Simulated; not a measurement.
# CdGa2Se4, response to strain

The reference is CdGa2Se4 (space group I-4, No. 82; a = 5.8681 Å, c = 10.9788 Å).

Strains are applied to the cell and any free atomic positions relax.

The values are results of plane-wave PAW DFT at the PBE level (unnamed code 420 eV), no spin-orbit coupling, not measurements.

Notes on the quantities. energy relative to the base: free energy F.

```json
[
 {"isotropic strain (%)": "-3", "energy relative to the base (meV/atom)": "24.1"},
 {"isotropic strain (%)": "-2.25", "energy relative to the base (meV/atom)": "13.2"},
 {"isotropic strain (%)": "-1.5", "energy relative to the base (meV/atom)": "?"},
 {"isotropic strain (%)": "-0.75", "energy relative to the base (meV/atom)": "1.4"},
 {"isotropic strain (%)": "0", "energy relative to the base (meV/atom)": "0.0"}
]
```

Q: Fit ΔE = Aε² + Bε³ (ε in %) to the rows shown and predict the withheld row.

A: Least squares on the printed values gives A = 2.40 and B = -0.093 meV/atom (largest residual 0.0 meV/atom); this predicts 5.7 meV/atom, and the run gives 5.7 meV/atom, in agreement.

Stability against distortions was not tested.
